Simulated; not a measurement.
A structure of (Li,Na)NbO3 alloy cell Li3NaNb4O12 (LiNbO3 type start) off equilibrium:

```
CELL_PARAMETERS angstrom
      2.65531    -4.59943    -0.00058
      2.65609     1.53419     4.70343
     -5.31488    -3.06817     4.70490
ATOMIC_POSITIONS crystal
  Li 0.99759 0.43140 0.71746
  Li 0.50146 0.93785 0.21798
  Li 0.99871 0.43982 0.21998
  Na 0.49981 0.96888 0.73299
  Nb 0.99815 0.99656 0.00622
  Nb 0.50248 0.50757 0.49602
  Nb 0.00074 0.00295 0.49828
  Nb 0.49957 0.49498 0.00014
  O  0.71525 0.24814 0.57075
  O  0.19883 0.72614 0.08018
  O  0.19323 0.34478 0.46342
  O  0.68653 0.83637 0.98152
  O  0.08838 0.04757 0.76703
  O  0.61811 0.54509 0.26384
  O  0.80433 0.73359 0.57719
  O  0.30339 0.22329 0.08257
  O  0.31510 0.84925 0.46009
  O  0.81372 0.34353 0.96417
  O  0.88110 0.05057 0.26496
  O  0.38353 0.53485 0.76681
```

These are PBE (plane waves to 420 eV, PAW) values and carry that method's errors. Spin–orbit coupling is left out; the runs are not spin-polarised. Its k-point mesh 4×4×3, Fermi–Dirac width 0.01 eV.

Problem. What forces act on the atoms (eV/Å, in the order given), and what is the pressure?

Solution. 
| atom | Fx | Fy | Fz |
|---|---|---|---|
| Li1 | 0.009 | 0.003 | -0.015 |
| Li2 | 0.005 | -0.009 | -0.028 |
| Li3 | -0.021 | 0.007 | -0.038 |
| Na4 | 0.019 | -0.023 | -0.048 |
| Nb5 | -0.061 | -0.006 | -0.231 |
| Nb6 | 0.088 | 0.033 | -0.323 |
| Nb7 | 0.018 | 0.058 | -0.350 |
| Nb8 | -0.033 | -0.049 | -0.290 |
| O9 | 0.206 | 0.372 | 0.104 |
| O10 | 0.205 | 0.371 | 0.110 |
| O11 | 0.199 | -0.371 | 0.113 |
| O12 | 0.240 | -0.364 | 0.081 |
| O13 | -0.414 | -0.036 | 0.109 |
| O14 | -0.459 | 0.009 | 0.109 |
| O15 | 0.433 | 0.014 | 0.148 |
| O16 | 0.406 | 0.043 | 0.059 |
| O17 | -0.221 | 0.317 | 0.105 |
| O18 | -0.233 | 0.391 | 0.129 |
| O19 | -0.180 | -0.369 | 0.105 |
| O20 | -0.208 | -0.390 | 0.149 |

Pressure: -3.98 GPa.
